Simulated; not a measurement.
Band offsets of BeS less BP at a (110) junction, both in the zinc blende type on the lattice of BP, plain interfaces, from a 7/7 superlattice relaxed at PBE. Every level ran on that geometry; hybrids on coarser meshes.

Methods: PBE (plane waves to 420 eV, PAW); r2SCAN (plane waves to 500 eV, PAW); HSE06 (plane waves to 420 eV, PAW). Geometries and values that name no level are of the first. Spin–orbit coupling is left out; PBE gaps are too small against experiment. Its k-point mesh 7×5×1, Fermi–Dirac width 0.01 eV. HSE06 ran on meshes of its own (6×5×6, 5×4×1); its edges and gaps are taken over the mesh and over extra points off it, mostly where PBE has its edges.

```json
[
 {"level": "PBE", "valence offset (eV)": "-1.16", "conduction offset (eV)": "-0.57", "alignment": "type II"},
 {"level": "r2SCAN", "valence offset (eV)": "-1.30", "conduction offset (eV)": "-0.48", "alignment": "type II"},
 {"level": "HSE06 edges, PBE line-up", "valence offset (eV)": "___", "conduction offset (eV)": "___", "alignment": "___"},
 {"level": "HSE06", "valence offset (eV)": "___", "conduction offset (eV)": "___", "alignment": "–"}
]
```

Q: Complete the blanks.

A: 
- HSE06 edges, PBE line-up, valence offset (eV): -1.37
- HSE06 edges, PBE line-up, conduction offset (eV): -0.59
- HSE06 edges, PBE line-up, alignment: type II
- HSE06, valence offset (eV): -1.36
- HSE06, conduction offset (eV): -0.58

Against the last row, PBE's valence offset differs by +0.20 eV and its conduction offset by +0.01 eV (PBE less that row).
